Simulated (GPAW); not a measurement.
**Variants of one calculation on TiO2 (I4_1/amd, 6 atoms in the cell)**

```
CELL_PARAMETERS angstrom
     -1.89562     1.89562     4.81857
      1.89562    -1.89562     4.81857
      1.89562     1.89562    -4.81857
ATOMIC_POSITIONS crystal
  Ti 0.00000 0.00000 0.00000
  Ti 0.75000 0.25000 0.50000
  O  0.95715 0.45715 0.50000
  O  0.20715 0.20715 0.00000
  O  0.79285 0.79285 0.00000
  O  0.54285 0.04285 0.50000
```

Base run A: revPBE, LCAO dzp, GPAW PAW datasets revPBE (gpaw-data 1.0.1) (GPAW 25.7.0), self-consistent single point.

Its settings: mode = lcao; h = 0.18 Å; basis = dzp; xc = revPBE; kpts = 5 5 5; mesh shift (steps) = 0 0 0; occupations.name = methfessel-paxton; occupations.width = 0.01 eV; occupations.order = 0; convergence.density = 1e-05 e/electron; convergence.energy = 1e-05 eV/electron; symmetry.symmorphic = false; symmetry.tolerance = 0.0005; maxiter = 120.

The starting cell comes from a database of computed structures (which also holds hypothetical and non-ambient phases and stackings), without a prior relaxation at this level. Its lattice was rescaled by a random factor within 2.5 % of one. Values carry the incompleteness of an atom-centred basis.

ΔF is the free energy per atom less that of run A. A dash stands where there is no value to compare (another energy zero or no entropy term, no result, no spin, no clean gap, or a mesh too coarse for one). Total energies depend on the potentials, the functional and any Hubbard or dispersion term, so they are compared only between runs that share all of them.

Run A gave: largest force (eV/Å) 0.345; gap on the mesh (eV) 2.030; ending converged.

Runs:
- B: convergence.density: 1e-05 e/electron → 7e-09 e/electron; convergence.energy: 1e-05 eV/electron → 2e-14 eV/electron; convergence.eigenstates: default → 2e-18
- C: xc: revPBE → PBEsol; potentials: GPAW PAW datasets PBEsol (made by gpaw-setup) [PBEsol, LCAO dzp]
- D: dispersion: default → d3 [revPBE-D3(0), LCAO dzp]
- E: h: 0.18 Å → 0.158 Å
- F: occupations.width: 0.01 eV → 0.3 eV
- G: mixer.beta: default → 0.05; mixer.nmaxold: default → 1

**Question.** What does run C change against A?

**Answer.** The largest force goes from 0.345 to 0.143 eV/Å and the gap on the mesh goes from 2.030 to 1.970 eV.

**Question.** What does run D change against A?

**Answer.** The largest force goes from 0.345 to 0.405 eV/Å and the gap on the mesh stays at 2.030 eV.

**Question.** What does run E change against A?

**Answer.** The free energy falls by 344 meV/atom, the largest force goes from 0.345 to 0.276 eV/Å and the gap on the mesh moves little (2.030 to 2.028 eV).

| run | ΔF (meV/atom) | largest force (eV/Å) | gap on the mesh (eV) | ending |
|---|---|---|---|---|
| A | 0.00 | 0.345 | 2.030 | converged |
| B | 0.00 | 0.343 | 2.031 | converged |
| C | – | 0.143 | 1.970 | converged |
| D | – | 0.405 | 2.030 | converged |
| E | -343.8 | 0.276 | 2.028 | converged |
| F | 0.00 | 0.345 | 2.030 | converged |
| G | – | – | – | not converged |
